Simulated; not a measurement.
Band offsets of MgSe against AlSb

Offsets in eV, MgSe less AlSb, by the potential line-up in superlattices of n layers of AlSb and m of MgSe; unequal periods and cells without a usable line-up are left out; lattices are PBE's; HSE06 edges stand on the PBE line-up; where a layer carries a field, the mean of both interfaces. Materials are held in the type named, stable or not.

The numbers are results of PBE (plane waves to 420 eV, PAW), not measurements. No spin–orbit coupling; with elements this heavy it can move edges by tenths of an eV.

```tsv
type and plane	in-plane lattice	n/m	interfaces	ΔEv PBE	ΔEc PBE	ΔEv HSE06	ΔEc HSE06
(1) zinc blende (110)	AlSb	7/7	plain	-1.65	–	–	–
(2) zinc blende (110)	InP	7/7	plain	-2.27	–	–	–
(3) zinc blende (110)	MgSe	7/7	plain	-2.23	–	–	–
```
